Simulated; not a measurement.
**The (210) surface of fcc La in its 1x1 cell, outermost plane spacing 1.18 Å in the ideal cut**

These are r2SCAN, at the PBE geometry (plane waves to 500 eV, PAW) values and carry that method's errors.

Model: 10-atom slab, 10.6 Å thick at the start, 8x7x1 mesh, Fermi-Dirac 0.1 eV, dipole correction, single point; on the structure that PBE left under its start's symmetry; no spin, no spin-orbit, no U.

The surface energy (mean of both faces) is 0.88 J/m² and the work function of the top face is 2.78 eV. The cost comes out as around 6 core-minutes (rough).
